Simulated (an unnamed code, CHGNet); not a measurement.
For ZrO2 (P4₂/nmc, No. 137; high-temperature phase), the machine-learned potential CHGNet-r²SCAN (trained on r²SCAN data) gives:

```
Quantity              Value
------------------  -------
lattice constant a  3.607 Å
c axis length       5.225 Å
```

Question: What does r²SCAN+rVV10 (plane waves, PAW; the unnamed code) give for the same quantities?

Answer: 
- lattice constant a: 3.593 Å (decreases by 0.4 %)
- lattice parameter c: 5.204 Å (decreases by 0.4 %)

Changes are worked out from the printed values.

Unless a cell is named, each level is at its own relaxed cell (CHGNet-r²SCAN 11.33, r²SCAN+rVV10 11.20 Å³/atom).

The unnamed code's density-functional and Hartree–Fock values are scalar-relativistic unless marked +SOC, with PAW data made under PBE.
